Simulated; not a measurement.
A short convergence ladder for VN (Fm-3m, 2 atoms in the cell)

```
CELL_PARAMETERS angstrom
      0.00000     2.08035     2.08035
      2.08035     0.00000     2.08035
      2.08035     2.08035     0.00000
ATOMIC_POSITIONS crystal
  V  0.00000 0.00000 0.00000
  N  0.50000 0.50000 0.50000
```

Base method: PBEsol, default PAW files made with PBE (plane waves).

Base settings: basis.ecutwfc = 30.9 Ry; kpoints.mp_grid.grid = 14 14 14; hamiltonian.xc = pbesol; hamiltonian.pseudopotentials = {kind: paw} (the program's default PAW files); scf.occupations.method = gaussian; scf.occupations.width = 0.0073 Ry.

**Zone-centre phonons against the cutoff**

In this ladder: phonons.method = dfpt.

The mesh stays at the base's, so the ladder's end is converged at best in this setting alone.

Frequencies are those of the unrelaxed cell, without the LO-TO term of polar crystals.

Only quantities that move along the ladder and can be compared are tabulated.

| basis.ecutwfc | highest zone-centre frequency (cm⁻¹) |
|---|---|
| 15.4 Ry | 281.6 |
| 18.4 Ry | 114.3 |
| 21.7 Ry | 227.7 |
| 26.1 Ry | 278.6 |
| 30.9 Ry | 281.6 |
| 37.1 Ry | 281.7 |
| 46.3 Ry | 281.7 |

Coarsest basis.ecutwfc that holds the highest zone-centre frequency within 2 cm⁻¹ of the last step, with all finer ones: 30.9 Ry; the step before is off by 3.1 cm⁻¹.

On the base run: the starting cell has typed, rounded lattice constants, without a prior relaxation at this level. Its lattice was rescaled by up to half a per cent. Spin polarisation is off, so a magnetic state, if there is one, cannot be reached. In the base run, with a pressure of about -19 GPa the cell is away from its equilibrium volume at this level.

Keys are those of the program.
